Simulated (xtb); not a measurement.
xtb 6.7.1, GFN2-xTB: Mn(Br)(hfac)(tmeda), charge 0, multiplicity 6, 40 atoms. The geometry is a generated start, not checked to be a minimum at this level.

```json
{
  "method": "GFN2-xTB",
  "--acc": "1 (default)",
  "--etemp (K)": "300 (default)",
  "detailed input (--input)": "none: ANC optimiser, Lindh (1995) Hessian, microcycle=20, maxdispl=1.0, hlow=0.01 (default)",
  "basis_functions": "121",
  "valence_electrons": "139"
}
```

Charge 0 and multiplicity 6 are set for this test and not shown to be the ground state. GFN-xTB has no spin term: --uhf 5 sets the occupations alone.

The structure is relaxed from this start with --opt LEVEL for the levels crude, sloppy, loose, lax, normal, tight, vtight, extreme, once each. Up to the end of the extreme run atoms move by at most 1.3 Å along an axis.

Q: Which level is enough to come within 20 meV of the tightest end point?

A: vtight: 103 cycles against 121, ending 0.032 meV above.

```csv
level,cycles,energy above the extreme run (meV),gradient norm (eV/Å)
crude,1,31,0.11
sloppy,1,31,0.11
loose,1,31,0.11
lax,1,31,0.11
normal,14,26,0.020
tight,21,26,0.017
vtight,103,0.032,0.015
extreme,121,—,0.013
```
